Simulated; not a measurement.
Given:

End structure of the (000-1) surface of wurtzite AlN, N-terminated, 2x2 with 2 H on 4 top atoms (bottom of the slab: 3 H on 4 bottom sites):

```
CELL_PARAMETERS angstrom
      6.26051     0.00000     0.00000
     -3.13025     5.42176     0.00000
      0.00000     0.00000    29.50000
ATOMIC_POSITIONS crystal
  Al 0.33096 0.16904 0.32538
  Al 0.83808 0.16904 0.32538
  Al 0.33096 0.66192 0.32538
  Al 0.83334 0.66668 0.33870
  N  0.16667 0.33334 0.34911
  N  0.66620 0.33241 0.34822
  N  0.16760 0.83379 0.34821
  N  0.66619 0.83379 0.34821
  Al 0.16667 0.33333 0.41335
  Al 0.66667 0.33333 0.41335
  Al 0.16667 0.83333 0.41335
  Al 0.66667 0.83333 0.41335
  N  0.33333 0.16667 0.43350
  N  0.83333 0.16667 0.43350
  N  0.33333 0.66667 0.43350
  N  0.83333 0.66667 0.43350
  Al 0.33291 0.16589 0.49813
  Al 0.83299 0.16589 0.49813
  Al 0.33374 0.66749 0.49840
  Al 0.83378 0.66757 0.49893
  N  0.16648 0.33297 0.51817
  N  0.66654 0.33308 0.51817
  N  0.16683 0.83376 0.51892
  N  0.66693 0.83376 0.51892
  Al 0.16708 0.33416 0.58264
  Al 0.66703 0.33406 0.58270
  Al 0.16645 0.83276 0.58433
  Al 0.66632 0.83277 0.58433
  N  0.33500 0.17000 0.60359
  N  0.83500 0.17000 0.60359
  N  0.33178 0.66355 0.60320
  N  0.83178 0.66355 0.60317
  Al 0.33084 0.16171 0.66838
  Al 0.83086 0.16170 0.66838
  Al 0.33662 0.67323 0.66886
  Al 0.83662 0.67325 0.66886
  N  0.16712 0.33423 0.68807
  N  0.66712 0.33424 0.68806
  N  0.16683 0.83369 0.68360
  N  0.66685 0.83369 0.68360
  H  0.33287 0.16729 0.27105
  H  0.83442 0.16729 0.27105
  H  0.33281 0.66562 0.27105
  H  0.16642 0.33284 0.72292
  H  0.66641 0.33282 0.72292
```

Model: 45-atom slab, 13.3 Å thick at the start with caps and adatoms (thin: gaps and levels are the slab's own), 4x4x1 mesh, Fermi-Dirac 0.025 eV, dipole correction, single point; on the structure that PBE left under its start's symmetry; spin-polarised, ending with about 1.0 μB a cell, a value that depends on the mesh; orders that need a larger cell were not tried, no spin-orbit, no U. The slab shows no gap on its mesh. The program's check for a lower electronic state was not made. It is one candidate, not shown to be the stable structure of the face.

Problem. What is the computed work function of the top face (r2SCAN, at the PBE geometry and the start's symmetry run with an electronic-structure code)?

Solution. 4.71 eV
